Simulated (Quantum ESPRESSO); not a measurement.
Output of a Quantum ESPRESSO run (abridged):

```
     file Cr.pbe-spn-rrkjus_psl.1.0.0.UPF: wavefunction(s)  3P renormalized
     Found identity + ( -0.5000 -0.5000 -0.5000) symmetry
     This is a supercell, fractional translations are disabled
     Message from routine setup:
     using ibrav=0 with symmetry is DISCOURAGED, use correct ibrav instead
     G-vector sticks info
     --------------------
     sticks:   dense  smooth     PW     G-vecs:    dense   smooth      PW
     Sum        1229     553    177                32531     9771    1743

     bravais-lattice index     =            0
     lattice parameter (alat)  =       5.5981  a.u.
     unit-cell volume          =     175.4339 (a.u.)^3
     number of atoms/cell      =            2
     number of atomic types    =            1
     number of electrons       =        28.00
     number of Kohn-Sham states=           18
     kinetic-energy cutoff     =      55.0000  Ry
     charge density cutoff     =     495.0000  Ry
     scf convergence threshold =      1.0E-11
     mixing beta               =       0.4000
     number of iterations used =            8  plain     mixing
     Exchange-correlation= PBE
                           (   1   4   3   4   0   0   0)

     crystal axes: (cart. coord. in units of alat)
               a(1) = (   1.000000   0.000000   0.000000 )
               a(2) = (   0.000000   1.000000   0.000000 )
               a(3) = (   0.000000   0.000000   1.000000 )

     reciprocal axes: (cart. coord. in units 2 pi/alat)
               b(1) = (  1.000000  0.000000  0.000000 )
               b(2) = (  0.000000  1.000000  0.000000 )
               b(3) = (  0.000000  0.000000  1.000000 )

     ./Cr.pbe-spn-rrkjus_psl.1.0.0.UPF
     Pseudo is Ultrasoft + core correction, Zval = 14.0
     Using radial grid of 1183 points,  6 beta functions with:
     Q(r) pseudized with 0 coefficients

     atomic species   valence    mass     pseudopotential
     Cr               14.00    51.99610     Cr( 1.00)

     Starting magnetic structure
     atomic species   magnetization
     Cr              0.214

     48 Sym. Ops., with inversion, found

   Cartesian axes

     site n.     atom                  positions (alat units)
         1        Cr     tau(   1) = (   0.0000000   0.0000000   0.0000000  )
         2        Cr     tau(   2) = (   0.5000000   0.5000000   0.5000000  )

   Crystallographic axes

     site n.     atom                  positions (cryst. coord.)
         1        Cr     tau(   1) = (  0.0000000  0.0000000  0.0000000  )
         2        Cr     tau(   2) = (  0.5000000  0.5000000  0.5000000  )

     number of k points=    35  Marzari-Vanderbilt smearing, width (Ry)=  0.0147
                       cart. coord. in units 2pi/alat
        k(    1) = (   0.0000000   0.0000000   0.0000000), wk =   0.0013717
        k(    2) = (   0.0000000   0.0000000   0.1111111), wk =   0.0082305
        k(    3) = (   0.0000000   0.0000000   0.2222222), wk =   0.0082305
   [... 32 lines left out ...]

     Dense  grid:    32531 G-vectors     FFT dimensions: (  40,  40,  40)

     Smooth grid:     9771 G-vectors     FFT dimensions: (  27,  27,  27)

     Initial potential from superposition of free atoms

     starting charge      27.9985, renormalised to      28.0000
     Self-consistent Calculation

     iteration #  1     ecut=    55.00 Ry     beta= 0.40
     Davidson diagonalization with overlap

---- Real-time Memory Report at c_bands before calling an iterative solver
           148 MiB given to the printing process from OS
            49 MiB allocation reported by mallinfo(arena+hblkhd)
------------------
     ethr =  1.00E-02,  avg # of iterations =  2.5

     Threshold (ethr) on eigenvalues was too large:
     Diagonalizing with lowered threshold

     Davidson diagonalization with overlap

---- Real-time Memory Report at c_bands before calling an iterative solver
           176 MiB given to the printing process from OS
            58 MiB allocation reported by mallinfo(arena+hblkhd)
------------------
     ethr =  6.35E-04,  avg # of iterations =  3.1

     total energy              =    -349.82113226 Ry
     estimated scf accuracy    <       0.22990718 Ry

     total magnetization       =     2.76 Bohr mag/cell
     absolute magnetization    =     2.76 Bohr mag/cell

   [... lines left out ...]

---- Real-time Memory Report at c_bands before calling an iterative solver
           187 MiB given to the printing process from OS
            69 MiB allocation reported by mallinfo(arena+hblkhd)
------------------
     ethr =  7.21E-13,  avg # of iterations =  5.6

     total energy              =    -349.96003733 Ry
     estimated scf accuracy    <          4.8E-10 Ry

     total magnetization       =     0.00 Bohr mag/cell
     absolute magnetization    =     0.00 Bohr mag/cell

     iteration # 25     ecut=    55.00 Ry     beta= 0.40
     Davidson diagonalization with overlap

---- Real-time Memory Report at c_bands before calling an iterative solver
           187 MiB given to the printing process from OS
            69 MiB allocation reported by mallinfo(arena+hblkhd)
------------------
     ethr =  7.21E-13,  avg # of iterations =  2.2

     Magnetic moment per site  (integrated on atomic sphere of radius R)
     atom   1 (R=0.357)  charge= 12.3036  magn= -0.0000
     atom   2 (R=0.357)  charge= 12.3036  magn=  0.0000
     End of self-consistent calculation

 ------ SPIN UP ------------

          k = 0.0000 0.0000 0.0000 (  1213 PWs)   bands (ev):

   -54.8965 -54.6748 -26.2622 -26.2622 -26.2622 -25.8198 -25.8198 -25.8198
     9.5368  13.3417  13.3417  16.2404  16.2404  16.2404  18.0035  18.0035
    19.1070  19.1070

     occupation numbers
     1.0000   1.0000   1.0000   1.0000   1.0000   1.0000   1.0000   1.0000
     1.0000   1.0000   1.0000   1.0000   1.0000   1.0000   0.0000   0.0000
     0.0000   0.0000

          k = 0.0000 0.0000 0.1111 (  1213 PWs)   bands (ev):

   -54.8888 -54.6804 -26.2617 -26.2481 -26.2481 -25.8465 -25.8324 -25.8324
     9.7816  13.4613  13.4652  16.2310  16.2310  16.3194  17.8466  18.0624
    18.8197  18.8197

     occupation numbers
     1.0000   1.0000   1.0000   1.0000   1.0000   1.0000   1.0000   1.0000
     1.0000   1.0000   1.0000   1.0000   1.0000   1.0001   0.0000   0.0000
     0.0000   0.0000

   [... 33 blocks of this kind left out ...]

 ------ SPIN DOWN ----------

          k = 0.0000 0.0000 0.0000 (  1213 PWs)   bands (ev):

   -54.8965 -54.6748 -26.2622 -26.2622 -26.2622 -25.8198 -25.8198 -25.8198
     9.5368  13.3417  13.3417  16.2404  16.2404  16.2404  18.0035  18.0035
    19.1070  19.1070

     occupation numbers
     1.0000   1.0000   1.0000   1.0000   1.0000   1.0000   1.0000   1.0000
     1.0000   1.0000   1.0000   1.0000   1.0000   1.0000   0.0000   0.0000
     0.0000   0.0000

          k = 0.0000 0.0000 0.1111 (  1213 PWs)   bands (ev):

   -54.8888 -54.6804 -26.2617 -26.2481 -26.2481 -25.8465 -25.8324 -25.8324
     9.7816  13.4613  13.4652  16.2310  16.2310  16.3194  17.8466  18.0623
    18.8197  18.8197

     occupation numbers
     1.0000   1.0000   1.0000   1.0000   1.0000   1.0000   1.0000   1.0000
     1.0000   1.0000   1.0000   1.0000   1.0000   1.0001   0.0000   0.0000
     0.0000   0.0000

   [... 33 blocks of this kind left out ...]

     the Fermi energy is    17.0297 ev

!    total energy              =    -349.96003733 Ry
     estimated scf accuracy    <          6.0E-12 Ry
     smearing contrib. (-TS)   =      -0.00096917 Ry
     internal energy E=F+TS    =    -349.95906816 Ry

     The total energy is F=E-TS. E is the sum of the following terms:
     one-electron contribution =    -128.40767690 Ry
     hartree contribution      =      77.62460407 Ry
     xc contribution           =     -44.34156308 Ry
     ewald contribution        =    -254.83443225 Ry

     total magnetization       =     0.00 Bohr mag/cell
     absolute magnetization    =     0.00 Bohr mag/cell

     convergence has been achieved in  25 iterations

     Forces acting on atoms (cartesian axes, Ry/au):

     atom    1 type  1   force =     0.00000000    0.00000000    0.00000000
     atom    2 type  1   force =     0.00000000    0.00000000    0.00000000

     Total force =     0.000000     Total SCF correction =     0.000000

          total   stress  (Ry/bohr**3)                   (kbar)     P=     -241.14
  -0.00163920   0.00000000   0.00000000         -241.14        0.00        0.00
   0.00000000  -0.00163920   0.00000000            0.00     -241.14        0.00
   0.00000000   0.00000000  -0.00163920            0.00        0.00     -241.14

   JOB DONE.
```

Q: What input produced this log?

A: Other spellings and defaults could give the same log, and not every line can be read from it. The input that was run (DFT, PBE, plane waves, PSlibrary ultrasoft (PBE) pseudopotentials):

```fortran
&CONTROL
 calculation = 'scf'
 outdir = './tmp'
 pseudo_dir = './'
 verbosity = 'high'
 tprnfor = .true.
 tstress = .true.
/
&SYSTEM
 ibrav = 0
 nat = 2
 ntyp = 1
 ecutwfc = 55
 ecutrho = 495
 occupations = 'smearing'
 smearing = 'marzari-vanderbilt'
 degauss = 0.0147
 nspin = 2
 starting_magnetization(1) = 0.214
/
&ELECTRONS
 conv_thr = 1.0e-11
 mixing_beta = 0.4
/
ATOMIC_SPECIES
Cr    51.9961  Cr.pbe-spn-rrkjus_psl.1.0.0.UPF
CELL_PARAMETERS {angstrom}
   2.962368000     0.000000000     0.000000000
   0.000000000     2.962368000     0.000000000
   0.000000000     0.000000000     2.962368000
ATOMIC_POSITIONS {crystal}
Cr    0.000000000    0.000000000    0.000000000
Cr    0.500000000    0.500000000    0.500000000
K_POINTS {automatic}
9 9 9  0 0 0
```

The starting cell comes from a database of computed structures (which also holds hypothetical and non-ambient phases and stackings), without a prior relaxation at this level. Its lattice was rescaled by a random factor within 2.5 % of one. The starting moments vanished: the run ended non-magnetic, which need not be the lowest state. With a pressure of about -24 GPa the cell is away from its equilibrium volume at this level.
